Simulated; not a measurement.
A user runs the unnamed code on Cs2LiYCl6 (Fm-3m, 10 atoms in the cell) and asks whether the run is sound. The aim is a self-consistent single point with DFT, LDA (PW92), plane waves, default PAW files made with PBE.

Input as run:

Unnamed-code input:
```yaml
# Cs2LiYCl6
crystal:
  lattice:
    - [0.00000000, 5.32201700, 5.32201700]
    - [5.32201700, 0.00000000, 5.32201700]
    - [5.32201700, 5.32201700, 0.00000000]
  atoms:
    - { symbol: Y, position: [0.00000000, 0.00000000, 0.00000000] }
    - { symbol: Cl, position: [0.74954000, 0.25046000, 0.25046000] }
    - { symbol: Cl, position: [0.25046000, 0.74954000, 0.25046000] }
    - { symbol: Cl, position: [0.25046000, 0.74954000, 0.74954000] }
    - { symbol: Cl, position: [0.74954000, 0.25046000, 0.74954000] }
    - { symbol: Cl, position: [0.25046000, 0.25046000, 0.74954000] }
    - { symbol: Cl, position: [0.74954000, 0.74954000, 0.25046000] }
    - { symbol: Li, position: [0.50000000, 0.50000000, 0.50000000] }
    - { symbol: Cs, position: [0.25000000, 0.25000000, 0.25000000] }
    - { symbol: Cs, position: [0.75000000, 0.75000000, 0.75000000] }
basis:
  ecutwfc: 210.0
kpoints:
  mp_grid: { grid: [3, 3, 3] }
hamiltonian:
  xc: lda
  pseudopotentials: { kind: paw }
scf:
  occupations: { method: cold, width: 0.1 }
output:
  forces: true
  eigenvalues: true
  stress: true
```

The program printed (abridged):

```
WARN basis.ecutwfc = 210 eV is below the records' recommended cutoff, and the density's cutoff is lower with it unless basis.ecutrho_ratio is high enough to …
   [... lines left out ...]
Crystal: 10 atoms, lattice volume = 301.480 Å³
Basis set: ecut = 210 eV, 2085 PW (Γ)
Bands: 47, of which v1, the nominal top of the filled ones, is band 37 counted from 1 (36 counted from 0)
Symmetry: 48 space group operations
Space group: Fm-3m (ITA 225), of the structure as read, at distance tolerance 6.7e-5 Å
k-points: 4 of 27
PAW frozen core: Y, regenerated for the run's functional, and the local potential with it
PAW frozen core: Cl, regenerated for the run's functional, and the local potential with it
PAW frozen core: Cs, regenerated for the run's functional, and the local potential with it
Initial density: superposition of atomic densities (neutral atoms: chi_scale 0, normalization atom), corrected by the library's trained network
Initial wavefunctions: pseudopotential atomic-orbital guess
Eigensolver: davidson
Functional: x = slater, c = lda
SCF iter   1: F=—  HF=-21240.069264 eV  |F-HF|=—  |Δ(HF+E_count)|=         —  Δρ=8.60e-3  dr2=1.99e-1  ethr=1.77e-3  ⟨swp⟩=10.8  Hψ=824  notcnv=0
all-band conjugate gradients solve this SCF's bands
preconditioner: auto → Resta (q_TF=auto, 2.159 Å⁻¹)
SCF iter   2: F=—  HF=-21240.006522 eV  |F-HF|=—  |Δ(HF+E_count)|=   6.27e-2  S|Δr|=    0.00e0  Δρ=3.99e-3  dr2=2.54e-2  ethr=2.68e-4  ⟨swp⟩=2.2  Hψ=336  notcnv=0  defer=1
   [... lines left out ...]
SCF iter   5: F=—  HF=-21240.000452 eV  |F-HF|=—  |Δ(HF+E_count)|=   2.92e-5  S|Δr|=    0.00e0  Δρ=3.34e-5  dr2=4.89e-6  ethr=1.25e-7  ⟨swp⟩=2.8  Hψ=307  notcnv=0  defer=1
SCF iter   6: F=—  HF=-21240.000453 eV  |F-HF|=—  |Δ(HF+E_count)|=   1.21e-6  S|Δr|=    0.00e0  Δρ=9.20e-6  dr2=4.78e-7  ethr=6.61e-9  ⟨swp⟩=2.0  Hψ=251  notcnv=0  defer=1
SCF iter   7: F=-21240.000453 eV  HF=-21240.000453 eV  |F-HF|=3.21e-9  |Δ(HF+E_count)|=   7.24e-8  S|Δr|=    0.00e0  Δρ=1.83e-6  dr2=2.07e-8  ethr=1.35e-10  ⟨swp⟩=11.8  Hψ=890  notcnv=0
SCF 1 converged in 7 iterations: F = -21240.000453 eV  dr2 = 2.07e-8
Stability not checked (fill_not_monotonic)
Free energy (F): -21240.000453 eV
Internal energy: -21240.000453 eV  (E = F + TS)
E sigma→0 (E₀):  -21240.000453 eV
Fermi energy:    4.279248 eV
--- Forces (eV/Å), atoms counted from 1 ---
  atom   1  Y      0.00000000    -0.00000000     0.00000000
  atom   2  Cl    -0.25066831    -0.00000000    -0.00000000
  atom   3  Cl    -0.00000000    -0.25066831     0.00000000
  atom   4  Cl     0.25066831     0.00000000    -0.00000000
   [... lines left out ...]
  atom  10  Cs    -0.00000000    -0.00000000     0.00000000
--- Stress (GPa, compression-positive) ---
       -3.258694      -0.000000       0.000000
        0.000000      -3.258694      -0.000000
       -0.000000      -0.000000      -3.258694
  P = ⅓ Tr σ = -3.2587 GPa (-32.587 kbar)
  The stress holds the Pulay correction. Without it, at fixed plane waves, as pw.x and ABINIT print it: P = -10.1988 GPa
```

Task: Is this run sound? If not, what is wrong?

Result: The run is not sound. The fault is a basis or grid far too coarse for these potentials. The error of an incomplete plane-wave basis or grid does not cancel at such settings. To fix it, restore the cutoff that the potentials need and check convergence. The run converged in 7 iterations without an error; against the sound input the free energy goes up by 273 meV/atom, the pressure goes from -3.49 to -3.26 GPa, the largest force goes from 0.312 to 0.251 eV/Å and the gap on the mesh goes from 4.684 to 4.724 eV. At a fixed set of plane waves, without the program's Pulay estimate, the pressure is -10.20 GPa against -3.49 GPa.

The sound input it was made from differs as follows (other fixes are possible):
```diff
-  ecutwfc: 210.0
+  ecutwfc: 420.0
```

With that input, the run converged in 7 iterations: free energy E − TS (on the zero of these files) -21242.7333 eV; top of the valence band (on the code's own zero) 1.84 eV; gap on the k-point mesh 4.68 eV; pressure -3.49 GPa; largest force (vector length) 0.312 eV/Å (DFT, LDA (PW92), plane waves, default PAW files made with PBE).

On the sound input: the starting cell comes from a database of published, mostly measured structures (it also holds non-ambient and calculated ones), without a prior relaxation at this level. Its lattice was rescaled by a random factor within 2.5 % of one. With a pressure of about -3 GPa the cell is away from its equilibrium volume at this level. The unnamed code's pressure includes its estimate of the finite-basis (Pulay) stress.
